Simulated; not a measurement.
Functionals compared on the (311) surface of alpha tin in its 1x1 cell, outermost plane spacing 1.51 Å in the ideal cut, in the program (plane waves, PAW). The structure was relaxed with PBE; the other rows are single points on it, each with its references at the same level. Cutoff 420 eV (500 eV for r2SCAN).

Model: 12-atom slab, 11.5 Å thick at the start, 8x5x1 mesh, Fermi-Dirac 0.1 eV, dipole correction, all atoms relaxed; held to the part of the start's symmetry that mesh and held atoms allow; no spin, no spin-orbit, no U. These notes are the PBE run's.

```json
[
 {"functional": "PBE", "surface energy (J/m²)": "0.58", "work function of the top face (eV)": "4.10", "rough cost of the single point": "–"},
 {"functional": "LDA", "surface energy (J/m²)": "0.71", "work function of the top face (eV)": "4.37", "rough cost of the single point": "very roughly 110 core-seconds"},
 {"functional": "PBEsol", "surface energy (J/m²)": "0.65", "work function of the top face (eV)": "4.18", "rough cost of the single point": "around 120 core-seconds (rough)"},
 {"functional": "RPBE", "surface energy (J/m²)": "0.52", "work function of the top face (eV)": "3.98", "rough cost of the single point": "roughly 110 core-seconds"},
 {"functional": "r2SCAN", "surface energy (J/m²)": "0.76", "work function of the top face (eV)": "4.20", "rough cost of the single point": "roughly 4 core-minutes"}
]
```

The program is a quantum-chemistry and plane-wave code.
